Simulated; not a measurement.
Results of B3LYP (VWN-RPA form) (PAW) for antifluorite Rb₂S.

Settings: plane-wave cutoff 460 eV, 6×6×6 k mesh, Fermi–Dirac smearing 0.01 eV, scalar-relativistic PAW data made under PBE.

A third-order Birch–Murnaghan fit to the energies gives V0 = 41.023 Å³/atom, B0 = 15.6 GPa, B′ = 4.5.

| V (Å³/atom) | P (GPa) |
|---|---|
| 38.974 | 0.896 |
| 40.000 | … |
| 40.683 | … |
| 42.051 | -0.365 |
| 43.077 | … |

Task: Estimate the withheld pressures from this fit; the answers are the runs' own values.

Result: 
- 40.000, P (GPa): 0.417
- 40.683, P (GPa): 0.132
- 43.077, P (GPa): -0.683

The formula P = (3/2) B0 (x^(7/3) − x^(5/3)) [1 + (3/4)(B′ − 4)(x^(2/3) − 1)] with x = V0/V meets the computed pressures within 0.01 GPa when these rounded values are put in.

Note: the volume lies 10 % above that of the published cell.

Computed values are for the static lattice.
